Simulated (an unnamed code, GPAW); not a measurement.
# One structure in several programs: TiMo₃ (Immm, 4 atoms in the cell)

Self-consistent single point.

```yaml
crystal:
  lattice:
    - [-1.56346, 2.18377, 4.42093]
    - [1.56346, -2.18377, 4.42093]
    - [1.56346, 2.18377, -4.42093]
  atoms:
    - { symbol: Ti, position: [0.50000, 0.00000, 0.50000] }
    - { symbol: Mo, position: [0.75659, 0.75659, 0.00000] }
    - { symbol: Mo, position: [0.24341, 0.24341, 0.00000] }
    - { symbol: Mo, position: [0.00000, 0.50000, 0.50000] }
```

Shared settings, as the unnamed code writes them: kpoints.mp_grid.grid = 5 5 5; scf.occupations.method = fermi_dirac; scf.occupations.width = 0.1 eV. Potentials and cutoffs stand in the table.

```json
[
 {"code": "GPAW", "model": "LDA (Perdew-Wang 92), GPAW PAW datasets LDA (gpaw-data 1.0.1)", "pressure (GPa)": "-2.73", "largest force (eV/Å)": "0.212", "cutoff": "800 eV"},
 {"code": "unnamed code", "model": "LDA (PW92), PAW files made with PBE", "pressure (GPa)": "-2.20", "largest force (eV/Å)": "0.234", "cutoff": "default"}
]
```

On the unnamed code's run: spin polarisation is off.

The spread over the programs that give each value: pressure within 0.53 GPa; largest force within 0.022 eV/Å.

The unnamed code's pressure is given at a fixed set of plane waves, as the other plane-wave codes print theirs.

On the base mesh (7 7 7) the same programs gave: the unnamed code pressure -2.34 GPa, largest force 0.150 eV/Å; GPAW pressure -2.82 GPa, largest force 0.134 eV/Å. The forces in the table are thus not converged with the k-mesh: the mesh changes them by more than the programs differ.

The starting cell comes from a database of computed structures (which also holds hypothetical and non-ambient phases and stackings), without a prior relaxation at this level. Its lattice was rescaled by a random factor within 2.5 % of one.

Keys are those of the unnamed code.
